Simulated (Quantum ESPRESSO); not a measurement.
Output of a Quantum ESPRESSO run (abridged):

```
     G-vector sticks info
     --------------------
     sticks:   dense  smooth     PW     G-vecs:    dense   smooth      PW
     Sum        2489    2489    727                80781    80781   12501

     bravais-lattice index     =            9
     lattice parameter (alat)  =       9.1845  a.u.
     unit-cell volume          =    1019.8051 (a.u.)^3
     number of atoms/cell      =            4
     number of atomic types    =            2
     number of electrons       =        40.00
     number of Kohn-Sham states=           24
     kinetic-energy cutoff     =      70.0000  Ry
     charge density cutoff     =     280.0000  Ry
     scf convergence threshold =      1.0E-10
     mixing beta               =       0.5000
     number of iterations used =            8  plain     mixing
     Exchange-correlation= PBESOL
                           (   1   4  10   8   0   0   0)

     crystal axes: (cart. coord. in units of alat)
               a(1) = (   0.500000   1.323521   0.000000 )
               a(2) = (  -0.500000   1.323521   0.000000 )
               a(3) = (   0.000000   0.000000   0.994527 )

     reciprocal axes: (cart. coord. in units 2 pi/alat)
               b(1) = (  1.000000  0.377780 -0.000000 )
               b(2) = ( -1.000000  0.377780  0.000000 )
               b(3) = (  0.000000 -0.000000  1.005503 )

     ./In.upf
     Pseudo is Norm-conserving + core correction, Zval = 13.0
     Using radial grid of 1940 points,  6 beta functions with:

     ./I.upf
     Pseudo is Norm-conserving + core correction, Zval =  7.0
     Using radial grid of 1182 points,  8 beta functions with:

     atomic species   valence    mass     pseudopotential
     In               13.00   114.81800     In( 1.00)
     I                 7.00   126.90450     I ( 1.00)

      8 Sym. Ops., with inversion, found ( 4 have fractional translation)

   Cartesian axes

     site n.     atom                  positions (alat units)
         1        In     tau(   1) = (  -0.5000000   0.2733600  -0.2486318  )
         2        In     tau(   2) = (  -0.5000000  -0.2733600  -0.7458953  )
         3        I      tau(   3) = (  -0.5000000   0.9367882  -0.2486318  )
         4        I      tau(   4) = (  -0.5000000  -0.9367882  -0.7458953  )

     number of k points=    21  Fermi-Dirac smearing, width (Ry)=  0.0037
                       cart. coord. in units 2pi/alat
        k(    1) = (   0.0000000   0.0000000   0.0000000), wk =   0.0312500
        k(    2) = (   0.0000000   0.0000000   0.2513758), wk =   0.0625000
        k(    3) = (   0.0000000   0.0000000  -0.5027515), wk =   0.0312500
   [... 18 lines left out ...]

     Dense  grid:    80781 G-vectors     FFT dimensions: (  72,  72,  50)

     Initial potential from superposition of free atoms

     starting charge      39.9928, renormalised to      40.0000

     Self-consistent Calculation

     iteration #  1     ecut=    70.00 Ry     beta= 0.50
     Davidson diagonalization with overlap
     ethr =  1.00E-02,  avg # of iterations =  2.3

     Threshold (ethr) on eigenvalues was too large:
     Diagonalizing with lowered threshold

     Davidson diagonalization with overlap
     ethr =  9.46E-05,  avg # of iterations =  5.4

     total energy              =    -317.11379965 Ry
     estimated scf accuracy    <       0.03364596 Ry

     iteration #  2     ecut=    70.00 Ry     beta= 0.50
     Davidson diagonalization with overlap
     ethr =  8.41E-05,  avg # of iterations =  2.0

     total energy              =    -317.12172426 Ry
     estimated scf accuracy    <       0.00203901 Ry

     iteration #  3     ecut=    70.00 Ry     beta= 0.50
     Davidson diagonalization with overlap
     ethr =  5.10E-06,  avg # of iterations =  4.7

     total energy              =    -317.12198498 Ry
     estimated scf accuracy    <       0.00038112 Ry

   [... 5 blocks of this kind left out ...]

     iteration #  9     ecut=    70.00 Ry     beta= 0.50
     Davidson diagonalization with overlap
     ethr =  4.29E-11,  avg # of iterations =  3.0

     total energy              =    -317.12205350 Ry
     estimated scf accuracy    <          4.8E-09 Ry

     iteration # 10     ecut=    70.00 Ry     beta= 0.50
     Davidson diagonalization with overlap
     ethr =  1.19E-11,  avg # of iterations =  2.0

     End of self-consistent calculation

          k = 0.0000 0.0000 0.0000 ( 10105 PWs)   bands (ev):

    -8.9279  -8.9030  -8.8663  -8.8491  -8.8402  -8.8290  -8.8277  -8.8197
    -8.8175  -8.7767  -7.5939  -6.9548   0.7178   1.4351   1.5609   2.2477
     2.5439   2.9032   3.3906   4.2303   8.5614   8.6979   8.6994   8.8951

          k = 0.0000 0.0000 0.2514 ( 10096 PWs)   bands (ev):

    -8.9062  -8.8932  -8.8672  -8.8552  -8.8485  -8.8258  -8.8247  -8.8226
    -8.8150  -8.7912  -7.4714  -7.0100   0.5361   0.6017   1.5655   2.7683
     2.7799   3.0637   3.7921   4.2512   7.3011   7.9245   8.2312   8.7024

   [... 19 blocks of this kind left out ...]

     the Fermi energy is     5.5607 ev

!    total energy              =    -317.12205350 Ry
     estimated scf accuracy    <          1.7E-11 Ry
     smearing contrib. (-TS)   =      -0.00000000 Ry
     internal energy E=F+TS    =    -317.12205350 Ry

     The total energy is F=E-TS. E is the sum of the following terms:
     one-electron contribution =    -114.05701150 Ry
     hartree contribution      =      80.16622246 Ry
     xc contribution           =     -94.90745332 Ry
     ewald contribution        =    -188.32381113 Ry

     convergence has been achieved in  10 iterations

     Forces acting on atoms (cartesian axes, Ry/au):

     atom    1 type  1   force =     0.00000000    0.00037533    0.00000000
     atom    2 type  1   force =    -0.00000000   -0.00037533   -0.00000000
     atom    3 type  2   force =     0.00000000    0.00159934   -0.00000000
     atom    4 type  2   force =     0.00000000   -0.00159934   -0.00000000

     Total force =     0.002323     Total SCF correction =     0.000019

          total   stress  (Ry/bohr**3)                   (kbar)     P=      -14.16
  -0.00010270   0.00000000   0.00000000          -15.11        0.00        0.00
   0.00000000  -0.00008789   0.00000000            0.00      -12.93        0.00
   0.00000000   0.00000000  -0.00009816            0.00        0.00      -14.44

   JOB DONE.
```

Question: What input produced this log?

Answer: Other spellings and defaults could give the same log, and not every line can be read from it. The input that was run (DFT, PBEsol, plane waves, PseudoDojo standard norm-conserving (PBESOL) pseudopotentials):

```fortran
&control
 calculation = 'scf'
 prefix = 'ini'
 outdir = './tmp'
 pseudo_dir = './'
 tprnfor = .true.
 tstress = .true.
/
&system
 ibrav = 9
 celldm(1) = 9.1845225000
 celldm(2) = 2.647042121377
 celldm(3) = 0.994527019242
 nat = 4
 ntyp = 2
 ecutwfc = 70
 occupations = 'smearing'
 smearing = 'fd'
 degauss = 0.0036749
/
&electrons
 conv_thr = 1e-10
 mixing_beta = 0.5
/
ATOMIC_SPECIES
In   114.8180  In.upf
I    126.9045  I.upf
ATOMIC_POSITIONS angstrom
In   -2.4301200000    1.3285954002   -1.2084100000
In   -2.4301200000   -1.3285954002   -3.6252300000
I    -2.4301200000    4.5530155140   -1.2084100000
I    -2.4301200000   -4.5530155140   -3.6252300000
K_POINTS automatic
4 4 4  0 0 0
```

The starting cell comes from a database of computed structures (which also holds hypothetical and non-ambient phases and stackings), without a prior relaxation at this level.
